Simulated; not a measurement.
# A computed series for MoS2: response to strain

The parent structure is MoS$_{2}$ in the 3R-MoS2 type structure (space group R3m, No. 160; layered, stacked along the Cartesian z axis).

```yaml
crystal:
  lattice:
    - [1.57655, 0.91022, 5.99710]
    - [-1.57655, 0.91022, 5.99710]
    - [0.00000, -1.82045, 5.99710]
  atoms:
    - { symbol: Mo, position: [0.00002, 0.00002, 0.00002] }
    - { symbol: S, position: [0.75355, 0.75355, 0.75355] }
    - { symbol: S, position: [0.57974, 0.57974, 0.57974] }
```

Cartesian axes are those of the cell as printed.

Strains are applied to the cell and any free atomic positions relax; under biaxial strain the out-of-plane vector relaxes too; under stress the whole cell relaxes.

Calculations: PBE-D3(BJ), PAW, 420 eV (without spin-orbit coupling).

Notes on the quantities. pressure: mean of the normal stresses, compression positive; energy relative to the base: free energy F.

| case | pressure | energy relative to the base | band gap |
|---|---|---|---|
| base | 0.0 kbar | 0 meV/atom | 0.77 eV |
| biaxial strain −4.68 %, plane normal [001], relaxed out of plane | 103.6 kbar | +73 meV/atom | 0.97 eV |
| biaxial strain −3.39 %, plane normal [001], relaxed out of plane | 71.7 kbar | +37 meV/atom | 0.90 eV |
| isotropic strain −4.11 % | 128.5 kbar | +73 meV/atom | 0.44 eV |
| isotropic strain +4.45 % | -77.4 kbar | +65 meV/atom | 0.40 eV |
| uniaxial strain ε_xx = +1.05 % | -10.3 kbar | [?] | 0.77 eV |
| uniaxial strain ε_yy = +5.69 % | [?] | +36 meV/atom | 0.51 eV |
| uniaxial strain ε_zz = −0.23 % | 0.7 kbar | 0.0 meV/atom | 0.75 eV |
| uniaxial strain ε_zz = +5.87 % | [?] | +7.4 meV/atom | [?] |
| uniaxial stress, 3 GPa tension along x | – | +2.4 meV/atom | 0.76 eV |

Question: What belongs in the blanks?

Answer: 
- uniaxial strain ε_xx = +1.05 %, energy relative to the base: +1.3 meV/atom
- uniaxial strain ε_yy = +5.69 %, pressure: -48.8 kbar
- uniaxial strain ε_zz = +5.87 %, pressure: -10.0 kbar
- uniaxial strain ε_zz = +5.87 %, band gap: 1.07 eV

Stability under load was not tested beyond the relaxation.
